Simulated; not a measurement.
## GaN, pressure series

Base system: GaN in the zinc blende structure (space group F-43m, No. 216; a = 4.498 Å).

Cell and atoms are relaxed at each pressure.

Levels (PAW, earlier PAW set): r2SCAN (500 eV, scalar-relativistic without spin-orbit coupling); HSE06 (420 eV, spin-orbit coupling left out).

```tsv
pressure (GPa)	band gap, r2SCAN (eV)	band gap, HSE06 (eV)
-2	2.10	2.92
-1	2.13	2.96
0	2.17	3.00
0.3	?	?
0.7	2.19	3.03
3	2.27	3.11
5	2.33	3.18
7.5	2.41	3.26
10	2.48	3.34
```

### Question
Fit E_g = E₀ + αP + βP² to the rows shown and predict the withheld row.

### Answer
Least squares on the printed values gives 

- r2SCAN: E₀ = 2.17 eV, α = 34.3 meV/GPa, β = -0.31 meV/GPa² (largest residual 0.00 eV); this predicts 2.18 eV, and the run gives 2.18 eV, in agreement
- HSE06: E₀ = 3.00 eV, α = 38.3 meV/GPa, β = -0.45 meV/GPa² (largest residual 0.00 eV); this predicts 3.01 eV, and the run gives 3.01 eV, in agreement.

Single points use the geometry relaxed with r2SCAN. Load acts through the strain it causes; cell and atoms are relaxed under it. No phonon test of stability was made. Tetrahedral semiconductors of this kind turn to denser phases somewhere between about 1 and 50 GPa; those were not computed, so compressed cells here can lie past the real transition. This is not the structure that GaN has at room temperature and ambient pressure.
